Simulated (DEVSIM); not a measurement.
Device: TiN/SiO2/n-Si capacitor, at 250 K.

| layer (left to right) | material | thickness (nm) | Nd (cm⁻³) |
|---|---|---|---|
| 1 | SiO2 | 6.00 | - |
| 2 | Si | 3100 | 3.5e16 |

Metal gate on the left, work function 4.7 eV. Fixed charge at the semiconductor interface 2e12 cm⁻² (in units of +e); no interface traps.

Constants are typed, rounded textbook-type inputs, not results; the design itself was drawn at random and stands for no fabricated device. Values at 300 K; Nc and Nv go as T^1.5, mobilities as T to minus their exponent, the gap by Varshni's rule with the affinity fixed.

```csv
parameter,SiO2,Si
gap (eV),9,1.124
affinity (eV),0.9,4.05
permittivity,3.9,11.7
Nc (cm⁻³),-,2.86e19
Nv (cm⁻³),-,3.1e19
Varshni α (eV/K),-,0.000473
Varshni β (K),-,636
```

DEVSIM, 1D Poisson equation in equilibrium, Boltzmann statistics, complete ionisation; no quantum confinement or tunnelling. Metal contacts follow the ideal Schottky-Mott rule: no Fermi-level pinning, no interface dipoles.

The SiO2 thickness was swept, all else fixed.

| SiO2 thickness (μm) | minimum of the low-frequency capacitance (μF/cm²) | threshold voltage (band bending 2φF) (V) | flat-band voltage (V) | capacitance of the dielectric stack (μF/cm²) |
|---|---|---|---|---|
| 0.0024 | 0.0616 | -0.63 | 0.29 | 1.44 |
| 0.0033 | 0.0609 | -0.74 | 0.21 | 1.05 |
| 0.0042 | 0.0602 | -0.86 | 0.12 | 0.822 |
| 0.0051 | 0.0593 | -0.97 | 0.04 | 0.677 |
| 0.006 | 0.0578 | -1.07 | -0.04 | 0.576 |
| 0.0072 | 0.0561 | -1.22 | -0.16 | 0.480 |

From the first row to the last the minimum of the low-frequency capacitance goes from 0.0616 to 0.0561. From the first row to the last the threshold voltage (band bending 2φF) goes from -0.63 to -1.22.
